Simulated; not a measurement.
WSe2, response to strain

The reference is WSe2 in the 2H-MoS2 type structure (space group P6_3/mmc, No. 194; a = 3.279 Å, c = 12.786 Å; layered, stacked along the Cartesian z axis). Axes: x lies along a and z along c of the hexagonal cell.

Strains are applied to the cell and any free atomic positions relax; under biaxial strain the out-of-plane vector relaxes too; under stress the whole cell relaxes.

Levels (PAW, earlier PAW set): PBE-D3(BJ) (420 eV, scalar-relativistic without spin-orbit coupling); r2SCAN+rVV10 (500 eV, spin-orbit coupling left out).

The base cell above is that of PBE-D3(BJ); each level relaxes its own structures.

| case | shift of the gap caused by the change, PBE-D3(BJ) | shift of the gap caused by the change, r2SCAN+rVV10 |
|---|---|---|
| biaxial strain −4.25 %, plane normal [001], relaxed out of plane | -0.11 eV | -0.03 eV |
| biaxial strain −1.83 %, plane normal [001], relaxed out of plane | +0.03 eV | +0.07 eV |
| biaxial strain −1.55 %, plane normal [001], relaxed out of plane | +0.03 eV | +0.05 eV |
| biaxial strain −0.64 %, plane normal [001], relaxed out of plane | +0.01 eV | +0.02 eV |
| isotropic strain +1.22 % | +0.06 eV | +0.04 eV |
| isotropic strain +1.90 % | +0.10 eV | -0.05 eV |
| uniaxial strain ε_zz = −1.06 % | -0.05 eV | -0.05 eV |
| uniaxial stress, 0.5 GPa tension along z | +0.04 eV | +0.06 eV |

The two levels differ by at most about 0.15 eV. They disagree on the order of isotropic strain +1.90 % and biaxial strain −4.25 %, plane normal [001], relaxed out of plane and of several other pairs, some of them only by a few hundredths of an eV.

Spin-orbit coupling, missing from the scalar runs, can matter with W. Beyond what the load breaks, stability against distortions was not tested.
